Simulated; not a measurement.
(CsPbCl3)2/(CsPbBr3)3 cubic perovskite (001) superlattice on CsPbBr3 (CsPbCl3 and CsPbBr3 held in this type, which need not be the stable form; untilted, as the cell's symmetry holds it, where a distortion can lie lower), space group P4mm.

```xyz
25
Lattice="6.0000 0.0000 0.0000 0.0000 6.0000 0.0000 0.0000 0.0000 29.3117" Properties=species:S:1:pos:R:3 pbc="T T T"
Cs     0.0000     0.0000     0.0094
Cl     3.0000     3.0000    -0.0861
Pb     3.0000     3.0000     2.7355
Cl     3.0000     0.0000     2.7482
Cl     0.0000     3.0000     2.7482
Cs     0.0000     0.0000     5.5893
Cl     3.0000     3.0000     5.5694
Pb     3.0000     3.0000     8.3854
Cl     3.0000     0.0000     8.3716
Cl     0.0000     3.0000     8.3716
Cs     0.0000     0.0000    11.2739
Br     3.0000     3.0000    11.3671
Pb     3.0000     3.0000    14.3732
Br     3.0000     0.0000    14.3466
Br     0.0000     3.0000    14.3466
Cs     0.0000     0.0000    17.3549
Br     3.0000     3.0000    17.3681
Pb     3.0000     3.0000    20.3689
Br     3.0000     0.0000    20.3672
Br     0.0000     3.0000    20.3672
Cs     0.0000     0.0000    23.3622
Br     3.0000     3.0000    23.3668
Pb     3.0000     3.0000    26.3769
Br     3.0000     0.0000    26.3990
Br     0.0000     3.0000    26.3990
```

The numbers are results of PBE (plane waves to 420 eV, PAW), not measurements. Spin–orbit coupling is left out; in lead halide perovskites it splits the Pb 6p states and strongly lowers the conduction band edge, so the true gap of this cell at this level is much smaller. Its k-point mesh 4×4×1, Fermi–Dirac width 0.01 eV.

**Question.** List the levels next to the gap at Γ of this cell's own (folded) zone, from the top of the valence band (the table ends after a fixed count of bands, which can cut a degenerate set).

**Answer.** 
```
band  E − E_v (eV)
----  ------------
v4          -1.493
v3          -1.493
v2          -1.363
v1          -1.265
c1           3.187
c2           3.301
c3           3.501
c4           3.827
```
